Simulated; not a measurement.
A periodic model of liquid or glassy (it is in mid-quench) silicon (Si₉₆): The frame is taken from the quench, at a set temperature of 855 K (mean kinetic temperature of the ramp that ends there 974 K), run with the CHGNet potential and a short-range wall. The volume is set by the preparation, not predicted. It is a model cell: composition and starting density were chosen by hand, and all elements were melted together. Levels lie close to the Fermi energy in this frame, and no moments were tried. The stretch lasted under a few ps.

```yaml
crystal:
  lattice:
    - [12.65321, 0.00000, 0.00000]
    - [0.00000, 12.65321, 0.00000]
    - [0.00000, 0.00000, 12.65321]
  atoms:
    - { symbol: Si, position: [0.14409, 0.03436, 0.00954] }
    - { symbol: Si, position: [0.08709, 0.04583, 0.20036] }
    - { symbol: Si, position: [0.07548, 0.01890, 0.75385] }
    - { symbol: Si, position: [0.80495, 0.91656, 0.93707] }
    - { symbol: Si, position: [0.49814, 0.74245, 0.48271] }
    - { symbol: Si, position: [0.10715, 0.09842, 0.57460] }
    - { symbol: Si, position: [0.50445, 0.16888, 0.64005] }
    - { symbol: Si, position: [0.22568, 0.12644, 0.44956] }
    - { symbol: Si, position: [0.88105, 0.98593, 0.77600] }
    - { symbol: Si, position: [0.42573, 0.52004, 0.90972] }
    - { symbol: Si, position: [0.64119, 0.76989, 0.74885] }
    - { symbol: Si, position: [0.90610, 0.07655, 0.35365] }
    - { symbol: Si, position: [0.46659, 0.24293, 0.46061] }
    - { symbol: Si, position: [0.23424, 0.71952, 0.23585] }
    - { symbol: Si, position: [0.17053, 0.72205, 0.70716] }
    - { symbol: Si, position: [0.82866, 0.26730, 0.20287] }
    - { symbol: Si, position: [0.61223, 0.58410, 0.80693] }
    - { symbol: Si, position: [0.38290, 0.59109, 0.54019] }
    - { symbol: Si, position: [0.65739, 0.03241, 0.88686] }
    - { symbol: Si, position: [0.13298, 0.20259, 0.75480] }
    - { symbol: Si, position: [0.20205, 0.90634, 0.26274] }
    - { symbol: Si, position: [0.56778, 0.60778, 0.00753] }
    - { symbol: Si, position: [0.33525, 0.49421, 0.36746] }
    - { symbol: Si, position: [0.14520, 0.50831, 0.85872] }
    - { symbol: Si, position: [0.11658, 0.37315, 0.00487] }
    - { symbol: Si, position: [0.67877, 0.66384, 0.34303] }
    - { symbol: Si, position: [0.10325, 0.80000, 0.86346] }
    - { symbol: Si, position: [0.48890, 0.42173, 0.42131] }
    - { symbol: Si, position: [0.23650, 0.65720, 0.40186] }
    - { symbol: Si, position: [0.42785, 0.89238, 0.03019] }
    - { symbol: Si, position: [0.32216, 0.22277, 0.55774] }
    - { symbol: Si, position: [0.04499, 0.69201, 0.37840] }
    - { symbol: Si, position: [0.20713, 0.75669, 0.03023] }
    - { symbol: Si, position: [0.49212, 0.98577, 0.34551] }
    - { symbol: Si, position: [0.15332, 0.38462, 0.45612] }
    - { symbol: Si, position: [0.74393, 0.50269, 0.57928] }
    - { symbol: Si, position: [0.79055, 0.31833, 0.98819] }
    - { symbol: Si, position: [0.26047, 0.94219, 0.08443] }
    - { symbol: Si, position: [0.22122, 0.35401, 0.64252] }
    - { symbol: Si, position: [0.96645, 0.36344, 0.89610] }
    - { symbol: Si, position: [0.37586, 0.50559, 0.18632] }
    - { symbol: Si, position: [0.95141, 0.27429, 0.56413] }
    - { symbol: Si, position: [0.49766, 0.06226, 0.99185] }
    - { symbol: Si, position: [0.74859, 0.38647, 0.31520] }
    - { symbol: Si, position: [0.61899, 0.84515, 0.57739] }
    - { symbol: Si, position: [0.50006, 0.98131, 0.61035] }
    - { symbol: Si, position: [0.59708, 0.12130, 0.43579] }
    - { symbol: Si, position: [0.41013, 0.84278, 0.84534] }
    - { symbol: Si, position: [0.74191, 0.55550, 0.03160] }
    - { symbol: Si, position: [0.86430, 0.76687, 0.35129] }
    - { symbol: Si, position: [0.98552, 0.49586, 0.43866] }
    - { symbol: Si, position: [0.99086, 0.77524, 0.07724] }
    - { symbol: Si, position: [0.53093, 0.36981, 0.97927] }
    - { symbol: Si, position: [0.98297, 0.94439, 0.94426] }
    - { symbol: Si, position: [0.54137, 0.45702, 0.13648] }
    - { symbol: Si, position: [0.34589, 0.70300, 0.74386] }
    - { symbol: Si, position: [0.92050, 0.52672, 0.82998] }
    - { symbol: Si, position: [0.21291, 0.19791, 0.94813] }
    - { symbol: Si, position: [0.82329, 0.46102, 0.16562] }
    - { symbol: Si, position: [0.75533, 0.07673, 0.21767] }
    - { symbol: Si, position: [0.45753, 0.52939, 0.71714] }
    - { symbol: Si, position: [0.91175, 0.85115, 0.65465] }
    - { symbol: Si, position: [0.72186, 0.83340, 0.11204] }
    - { symbol: Si, position: [0.69055, 0.89883, 0.29732] }
    - { symbol: Si, position: [0.53758, 0.77313, 0.28370] }
    - { symbol: Si, position: [0.13736, 0.55476, 0.53736] }
    - { symbol: Si, position: [0.87238, 0.66389, 0.94979] }
    - { symbol: Si, position: [0.04995, 0.56465, 0.70463] }
    - { symbol: Si, position: [0.88831, 0.90087, 0.23794] }
    - { symbol: Si, position: [0.10824, 0.37828, 0.19367] }
    - { symbol: Si, position: [0.66332, 0.30817, 0.86856] }
    - { symbol: Si, position: [0.78995, 0.86144, 0.51147] }
    - { symbol: Si, position: [0.07027, 0.64826, 0.16182] }
    - { symbol: Si, position: [0.28892, 0.58203, 0.03582] }
    - { symbol: Si, position: [0.23604, 0.82923, 0.49569] }
    - { symbol: Si, position: [0.59108, 0.57207, 0.49677] }
    - { symbol: Si, position: [0.03164, 0.35126, 0.71583] }
    - { symbol: Si, position: [0.36439, 0.22250, 0.76604] }
    - { symbol: Si, position: [0.10837, 0.89062, 0.62467] }
    - { symbol: Si, position: [0.30412, 0.96751, 0.40109] }
    - { symbol: Si, position: [0.53420, 0.76701, 0.09674] }
    - { symbol: Si, position: [0.82115, 0.37741, 0.47431] }
    - { symbol: Si, position: [0.00038, 0.22172, 0.23291] }
    - { symbol: Si, position: [0.76816, 0.05491, 0.46832] }
    - { symbol: Si, position: [0.99368, 0.51297, 0.25412] }
    - { symbol: Si, position: [0.66250, 0.18192, 0.74640] }
    - { symbol: Si, position: [0.81412, 0.12457, 0.62858] }
    - { symbol: Si, position: [0.42069, 0.20810, 0.95646] }
    - { symbol: Si, position: [0.38470, 0.81769, 0.60544] }
    - { symbol: Si, position: [0.54671, 0.93513, 0.77405] }
    - { symbol: Si, position: [0.58651, 0.02115, 0.16745] }
    - { symbol: Si, position: [0.72769, 0.44957, 0.76379] }
    - { symbol: Si, position: [0.81138, 0.76770, 0.79843] }
    - { symbol: Si, position: [0.04620, 0.20632, 0.41994] }
    - { symbol: Si, position: [0.31311, 0.44357, 0.79364] }
    - { symbol: Si, position: [0.61755, 0.49949, 0.27988] }
```

These are PBE, scalar-relativistic without spin-orbit coupling (plane waves to 420 eV, PAW) values and carry that method's errors. Sampling: one k-point at (1/4, 1/4, 1/4); Fermi-Dirac width 0.1 eV; no spin polarisation. One k-point is coarse where levels lie close to the Fermi energy, as here: forces can move by some tenths of an eV/Å on a denser mesh.

### Question
What static pressure (without the ions' kinetic part) does the frame have on this sampling and cutoff?

### Answer
-0.28 GPa

### Question
What forces act on the atoms?

### Answer

```json
[
 {"atom": "Si1", "Fx": "-2.72", "Fy": "1.96", "Fz": "-0.79"},
 {"atom": "Si2", "Fx": "-0.59", "Fy": "0.04", "Fz": "-0.55"},
 {"atom": "Si3", "Fx": "-0.32", "Fy": "0.40", "Fz": "0.64"},
 {"atom": "Si4", "Fx": "-1.68", "Fy": "-0.35", "Fz": "0.38"},
 {"atom": "Si5", "Fx": "0.20", "Fy": "-0.65", "Fz": "-1.23"},
 {"atom": "Si6", "Fx": "-1.29", "Fy": "-0.55", "Fz": "1.68"},
 {"atom": "Si7", "Fx": "-0.06", "Fy": "-0.03", "Fz": "-0.18"},
 {"atom": "Si8", "Fx": "-0.15", "Fy": "-0.44", "Fz": "-1.45"},
 {"atom": "Si9", "Fx": "0.33", "Fy": "1.44", "Fz": "-1.61"},
 {"atom": "Si10", "Fx": "0.85", "Fy": "-0.09", "Fz": "1.65"},
 {"atom": "Si11", "Fx": "-1.03", "Fy": "-0.66", "Fz": "-0.02"},
 {"atom": "Si12", "Fx": "0.70", "Fy": "-0.35", "Fz": "-0.83"},
 {"atom": "Si13", "Fx": "1.12", "Fy": "0.80", "Fz": "-0.18"},
 {"atom": "Si14", "Fx": "-0.38", "Fy": "0.50", "Fz": "-1.48"},
 {"atom": "Si15", "Fx": "-1.46", "Fy": "0.04", "Fz": "-0.12"},
 {"atom": "Si16", "Fx": "-1.10", "Fy": "-0.85", "Fz": "-1.67"},
 {"atom": "Si17", "Fx": "-0.41", "Fy": "1.11", "Fz": "0.45"},
 {"atom": "Si18", "Fx": "0.19", "Fy": "-0.18", "Fz": "0.08"},
 {"atom": "Si19", "Fx": "-0.41", "Fy": "0.85", "Fz": "-0.52"},
 {"atom": "Si20", "Fx": "1.36", "Fy": "-1.14", "Fz": "0.43"},
 {"atom": "Si21", "Fx": "0.14", "Fy": "0.31", "Fz": "-0.83"},
 {"atom": "Si22", "Fx": "-0.21", "Fy": "-0.07", "Fz": "0.11"},
 {"atom": "Si23", "Fx": "-1.59", "Fy": "-0.42", "Fz": "-0.49"},
 {"atom": "Si24", "Fx": "1.05", "Fy": "-0.33", "Fz": "1.08"},
 {"atom": "Si25", "Fx": "0.68", "Fy": "-0.66", "Fz": "-0.71"},
 {"atom": "Si26", "Fx": "0.37", "Fy": "-0.02", "Fz": "0.14"},
 {"atom": "Si27", "Fx": "-0.06", "Fy": "0.33", "Fz": "1.07"},
 {"atom": "Si28", "Fx": "1.22", "Fy": "0.83", "Fz": "0.10"},
 {"atom": "Si29", "Fx": "0.06", "Fy": "-0.17", "Fz": "1.91"},
 {"atom": "Si30", "Fx": "-0.69", "Fy": "0.55", "Fz": "-1.30"},
 {"atom": "Si31", "Fx": "-0.16", "Fy": "0.33", "Fz": "0.99"},
 {"atom": "Si32", "Fx": "-0.45", "Fy": "-0.71", "Fz": "-0.26"},
 {"atom": "Si33", "Fx": "-0.47", "Fy": "0.40", "Fz": "-0.37"},
 {"atom": "Si34", "Fx": "0.64", "Fy": "-0.34", "Fz": "-0.54"},
 {"atom": "Si35", "Fx": "0.47", "Fy": "-0.10", "Fz": "-0.80"},
 {"atom": "Si36", "Fx": "-0.42", "Fy": "0.39", "Fz": "1.09"},
 {"atom": "Si37", "Fx": "2.24", "Fy": "0.88", "Fz": "1.53"},
 {"atom": "Si38", "Fx": "1.42", "Fy": "-2.61", "Fz": "1.81"},
 {"atom": "Si39", "Fx": "0.04", "Fy": "0.64", "Fz": "-0.05"},
 {"atom": "Si40", "Fx": "-0.92", "Fy": "-0.65", "Fz": "0.60"},
 {"atom": "Si41", "Fx": "-1.36", "Fy": "0.55", "Fz": "0.03"},
 {"atom": "Si42", "Fx": "-1.17", "Fy": "-1.28", "Fz": "0.51"},
 {"atom": "Si43", "Fx": "2.34", "Fy": "-2.54", "Fz": "0.86"},
 {"atom": "Si44", "Fx": "-0.21", "Fy": "-0.98", "Fz": "-0.12"},
 {"atom": "Si45", "Fx": "0.78", "Fy": "-0.59", "Fz": "-0.34"},
 {"atom": "Si46", "Fx": "-0.80", "Fy": "0.25", "Fz": "-1.17"},
 {"atom": "Si47", "Fx": "-0.25", "Fy": "-1.10", "Fz": "-0.47"},
 {"atom": "Si48", "Fx": "-0.44", "Fy": "-0.11", "Fz": "1.00"},
 {"atom": "Si49", "Fx": "0.74", "Fy": "-0.13", "Fz": "-0.33"},
 {"atom": "Si50", "Fx": "-0.93", "Fy": "-0.83", "Fz": "1.57"},
 {"atom": "Si51", "Fx": "-0.35", "Fy": "-0.07", "Fz": "0.10"},
 {"atom": "Si52", "Fx": "-1.19", "Fy": "1.46", "Fz": "-1.68"},
 {"atom": "Si53", "Fx": "-1.49", "Fy": "-0.85", "Fz": "-0.89"},
 {"atom": "Si54", "Fx": "1.88", "Fy": "-0.68", "Fz": "0.22"},
 {"atom": "Si55", "Fx": "-0.80", "Fy": "-0.08", "Fz": "-2.16"},
 {"atom": "Si56", "Fx": "1.09", "Fy": "-0.83", "Fz": "0.47"},
 {"atom": "Si57", "Fx": "-1.55", "Fy": "0.28", "Fz": "0.16"},
 {"atom": "Si58", "Fx": "-0.01", "Fy": "1.24", "Fz": "-0.39"},
 {"atom": "Si59", "Fx": "1.31", "Fy": "0.64", "Fz": "-0.01"},
 {"atom": "Si60", "Fx": "0.57", "Fy": "0.16", "Fz": "0.29"},
 {"atom": "Si61", "Fx": "-0.57", "Fy": "0.84", "Fz": "-0.81"},
 {"atom": "Si62", "Fx": "0.62", "Fy": "-0.46", "Fz": "-0.13"},
 {"atom": "Si63", "Fx": "-0.54", "Fy": "0.45", "Fz": "-0.27"},
 {"atom": "Si64", "Fx": "-0.21", "Fy": "0.22", "Fz": "-0.12"},
 {"atom": "Si65", "Fx": "-0.02", "Fy": "0.40", "Fz": "1.15"},
 {"atom": "Si66", "Fx": "0.21", "Fy": "0.39", "Fz": "0.26"},
 {"atom": "Si67", "Fx": "0.43", "Fy": "0.27", "Fz": "-0.11"},
 {"atom": "Si68", "Fx": "0.57", "Fy": "0.03", "Fz": "-0.16"},
 {"atom": "Si69", "Fx": "0.18", "Fy": "1.69", "Fz": "-1.39"},
 {"atom": "Si70", "Fx": "0.30", "Fy": "-0.24", "Fz": "0.00"},
 {"atom": "Si71", "Fx": "-0.59", "Fy": "1.03", "Fz": "-0.48"},
 {"atom": "Si72", "Fx": "0.61", "Fy": "0.37", "Fz": "-0.92"},
 {"atom": "Si73", "Fx": "1.58", "Fy": "-0.42", "Fz": "0.94"},
 {"atom": "Si74", "Fx": "-0.44", "Fy": "0.08", "Fz": "-0.37"},
 {"atom": "Si75", "Fx": "-0.35", "Fy": "-0.42", "Fz": "0.55"},
 {"atom": "Si76", "Fx": "0.15", "Fy": "-0.27", "Fz": "-0.04"},
 {"atom": "Si77", "Fx": "-0.09", "Fy": "0.46", "Fz": "0.19"},
 {"atom": "Si78", "Fx": "-0.64", "Fy": "0.67", "Fz": "0.64"},
 {"atom": "Si79", "Fx": "-0.42", "Fy": "-1.03", "Fz": "-0.31"},
 {"atom": "Si80", "Fx": "0.77", "Fy": "0.53", "Fz": "-0.82"},
 {"atom": "Si81", "Fx": "0.99", "Fy": "-0.29", "Fz": "0.30"},
 {"atom": "Si82", "Fx": "1.29", "Fy": "0.69", "Fz": "1.08"},
 {"atom": "Si83", "Fx": "1.30", "Fy": "-0.13", "Fz": "0.33"},
 {"atom": "Si84", "Fx": "-0.46", "Fy": "-0.86", "Fz": "0.38"},
 {"atom": "Si85", "Fx": "-0.70", "Fy": "-0.67", "Fz": "-0.51"},
 {"atom": "Si86", "Fx": "0.54", "Fy": "-1.98", "Fz": "-0.63"},
 {"atom": "Si87", "Fx": "0.73", "Fy": "1.06", "Fz": "1.88"},
 {"atom": "Si88", "Fx": "-2.19", "Fy": "2.42", "Fz": "-0.91"},
 {"atom": "Si89", "Fx": "-0.41", "Fy": "1.02", "Fz": "0.04"},
 {"atom": "Si90", "Fx": "0.76", "Fy": "-0.46", "Fz": "1.42"},
 {"atom": "Si91", "Fx": "-0.10", "Fy": "-0.12", "Fz": "0.27"},
 {"atom": "Si92", "Fx": "1.42", "Fy": "0.93", "Fz": "-0.37"},
 {"atom": "Si93", "Fx": "1.33", "Fy": "0.38", "Fz": "0.99"},
 {"atom": "Si94", "Fx": "0.26", "Fy": "0.09", "Fz": "-0.50"},
 {"atom": "Si95", "Fx": "-1.20", "Fy": "-2.03", "Fz": "-1.37"},
 {"atom": "Si96", "Fx": "0.26", "Fy": "0.48", "Fz": "2.37"}
]
```
(forces in eV/Å)
